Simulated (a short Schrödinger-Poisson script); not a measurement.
Structure: gated Al0.25Ga0.75N/GaN polarisation-induced gas, at 300 K.

```csv
layer,material,thickness (nm),Na (cm⁻³)
1,Al0.25Ga0.75N,10,-
2,GaN,6000,2e15
```

Constants are typed, rounded textbook-type inputs, not results; the design itself was drawn at random and stands for no fabricated device. Al0.25Ga0.75N: permittivity 9.35, conduction-band edge (eV) 0.336, gap (eV) 3.91, electron mass (mₑ) 0.23, Nv at 300 K (cm⁻³) 4.6e19. GaN: permittivity 9.5, conduction-band edge (eV) 0, gap (eV) 3.43, Nv at 300 K (cm⁻³) 4.6e19.

Channel valleys (confinement mass, in-plane density-of-states mass, number): Γ 0.2, 0.2, 1. At the gate the conduction-band edge of layer 1 lies 1.17 eV − eVg above the Fermi level of the channel; the field vanishes at the back. Sheet of polarisation charge: +1.2e13 e/cm² at 10 nm from the gate. The barrier under the gate holds no holes. Gaps are held at their typed values at every temperature. Mesh 0.08 nm at interfaces.

From a short Schrödinger-Poisson script (our own, NumPy): 1D Poisson equation in equilibrium, electrons quantum, Hartree plus LDA exchange-correlation (BenDaniel-Duke, 40 states a valley, the channel's in-plane mass for all, wave functions free to enter the barrier), parabolic valleys, classical holes, full ionisation, no traps, pinning or gate leakage.

The same stack at other levels of the model or other numerical settings:

| run | sheet density of all electrons at Vg = 0.5 V (cm⁻²) | sheet density of all electrons at Vg = -1 V (cm⁻²) | capacitance at Vg = 0.5 V (μF/cm²) | centroid of the channel electrons at Vg = 0.5 V (nm) | rough cost against the base |
|---|---|---|---|---|---|
| base | 8.70e12 | 1.84e12 | 0.766 | 1.93 | about 1 |
| electrons treated as classical, Boltzmann | 9.31e12 | 1.98e12 | ___ | ___ | 0.02 |
| electrons treated as classical, Fermi-Dirac | 8.54e12 | 1.87e12 | 0.731 | 1.83 | 0.07 |
| electrons treated as quantum, Hartree | 8.49e12 | 1.74e12 | 0.760 | 2.14 | 0.6 |
| mesh six times as coarse | 8.70e12 | 1.84e12 | 0.766 | 1.86 | 0.3 |
| one subband a valley | 8.66e12 | 1.82e12 | 0.761 | ___ | 0.3 |

Problem. Fill in the missing entries.

Solution. 
- electrons treated as classical, Boltzmann, capacitance at Vg = 0.5 V (μF/cm²): 0.802
- one subband a valley, centroid of the channel electrons at Vg = 0.5 V (nm): 1.51
- electrons treated as classical, Boltzmann, centroid of the channel electrons at Vg = 0.5 V (nm): 0.91

The classical rows ignore confinement, and Boltzmann statistics overrate the density once the band edge passes the Fermi level.
